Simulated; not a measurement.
Consider NaNbO3 in the cubic perovskite structure (space group Pm-3m, No. 221; a = 3.948 Å; a model cell). Axes: x, y, z lie along the cube axes.

Computed with r2SCAN, no spin-orbit coupling.

A first run, uniaxial strain ε_zz = +1.44 %, gives secant values C11 ≈ 410 GPa and C12 ≈ 75 GPa from its stress. A second run applies isotropic strain −2.76 %.

Task: What does linear elasticity predict for the bulk modulus −ΔP/(ΔV/V₀) in the second run, and what does the run give?

Result: Linear elasticity: (C11 + 2 C12)/3 = 190 GPa. The run gives 250 GPa; any difference comes from nonlinear terms at these strains and numerical noise.

Whether these cells are dynamically stable was not tested. Many cubic perovskites are stable only at high temperature; tilts and polar distortions were not tested.
